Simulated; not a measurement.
Unnamed-code run on SrGe2Ru2 (I4/mmm, 5 atoms in the cell): self-consistent single point.

Computed with LDA (PW92) with spin-orbit coupling, PAW files made with PBE (plane waves; the unnamed code).

```
Sr(GeRu)2
1.0
   -2.15241     2.15241     5.14697
    2.15241    -2.15241     5.14697
    2.15241     2.15241    -5.14697
Sr Ge Ru
1 2 2
Direct
  0.00000   0.00000   0.00000
  0.64218   0.64218   0.00000
  0.35782   0.35782   0.00000
  0.75000   0.25000   0.50000
  0.25000   0.75000   0.50000
```

Reference input (self-consistent single point, DFT, LDA (PW92), plane waves, PAW files made with PBE): kpoints.mp_grid.grid = 6 6 6; hamiltonian.xc = lda; hamiltonian.pseudopotentials = {kind: paw} (the program's default PAW files); scf.occupations.method = gaussian; scf.occupations.width = 0.0037 Ry. This run's input differs from it in these lines:

Unnamed-code input:
```diff
@@ -16,3 +16,6 @@
   xc: lda
-  pseudopotentials: { paw: { folder: ./paw }, kind: paw }
+  pseudopotentials: { paw: { folder: ./paw }, kind: paw_fr }
+magnetization:
+  noncollinear: true
+  spin_orbit: true
 scf:
```

Output (repeated stretches shortened):

```
SCF iter   1: F=—  HF=-23403.923546 eV  |F-HF|=—  |Δ(HF+E_count)|=         —  Δρ=1.41e-1  dr2=3.48e1  dr2_m=0.00e0 (ungated)  ethr=3.10e-3  |M|=0.00e0 ∫|m|=0.00e0 μB  |m|>n=0.0e0 m-floor=0.0e0 τ_xc=0.0e0  β_m=0.30  ⟨swp⟩=9.2  Hψ=6605  notcnv=0  defer=12
all-band conjugate gradients solve this SCF's bands
preconditioner: auto → Kerker (q_TF=auto, 2.591 Å⁻¹)
spin=Noncollinear: Kerker preconditioning applied to the charge; magnetization (m_x, m_y, m_z) channels mix plain (no charge-response kernel on spin).
   [... lines left out ...]
SCF iter  10: F=—  HF=-23398.766434 eV  |F-HF|=—  |Δ(HF+E_count)|=   8.54e-7  Δρ=1.29e-5  dr2=4.41e-7  dr2_m=0.00e0 (ungated)  ethr=3.86e-9  |M|=0.00e0 ∫|m|=0.00e0 μB  |m|>n=0.0e0 m-floor=0.0e0 τ_xc=0.0e0  β_m=0.98  ⟨swp⟩=2.0  Hψ=1685  notcnv=0  defer=214
SCF iter  11: F=-23398.766434 eV  HF=-23398.766434 eV  |F-HF|=5.75e-9  |Δ(HF+E_count)|=   9.20e-8  Δρ=2.88e-6  dr2=9.07e-9  dr2_m=0.00e0 (ungated)  ethr=1.43e-10  |M|=0.00e0 ∫|m|=0.00e0 μB  |m|>n=0.0e0 m-floor=0.0e0 τ_xc=0.0e0  ⟨swp⟩=12.8  Hψ=5642  notcnv=0
SCF 1 converged in 11 iterations: F = -23398.766434 eV  dr2 = 9.07e-9
Magnetization: |M| = 0.0000 μB,  M = (+0.0000, +0.0000, +0.0000) μB
Absolute magnetization: 0.0000 μB (∫|m|)
  site 0: m = (+0.0000, +0.0000, +0.0000) μB, |m| = 0.0000 μB  (R = 1.38 Å)
  site 1: m = (+0.0000, +0.0000, +0.0000) μB, |m| = 0.0000 μB  (R = 1.00 Å)
  site 2: m = (+0.0000, +0.0000, +0.0000) μB, |m| = 0.0000 μB  (R = 1.00 Å)
  site 3: m = (+0.0000, +0.0000, +0.0000) μB, |m| = 0.0000 μB  (R = 1.00 Å)
  site 4: m = (+0.0000, +0.0000, +0.0000) μB, |m| = 0.0000 μB  (R = 1.00 Å)
Free energy (F): -23398.766434 eV
Internal energy: -23398.763246 eV  (E = F + TS)
E sigma→0 (E₀):  -23398.764840 eV
Entropy (-TS):   -0.003188 eV (-0.638 meV/atom)
Fermi energy:    13.256170 eV
--- Forces (eV/Å), atoms counted from 1 ---
   [... lines left out ...]
  atom   5  Ru     0.00000000    -0.00000000     0.00000000
--- Stress (GPa, compression-positive) ---
       -4.244452      -0.000000      -0.000000
       -0.000000      -4.244452       0.000000
        0.000000      -0.000000      -3.957801
  P = ⅓ Tr σ = -4.1489 GPa (-41.489 kbar)
  The stress holds the Pulay correction. Without it, at fixed plane waves, as pw.x and ABINIT print it: P = -4.2620 GPa
```

The run converged in 11 iterations. Its zero moments are imposed, not found: without starting moments, the exchange-correlation magnetic field is held at zero. Against the reference run the pressure hardly changes (-4.17 to -4.15 GPa) and the largest force goes from 0.115 to 0.103 eV/Å.

The starting cell comes from a database of computed structures (which also holds hypothetical and non-ambient phases and stackings), without a prior relaxation at this level. Its lattice was rescaled by a random factor within 2.5 % of one. With a pressure of about -4 GPa the cell is away from its equilibrium volume at this level. The unnamed code's pressure includes its estimate of the finite-basis (Pulay) stress.
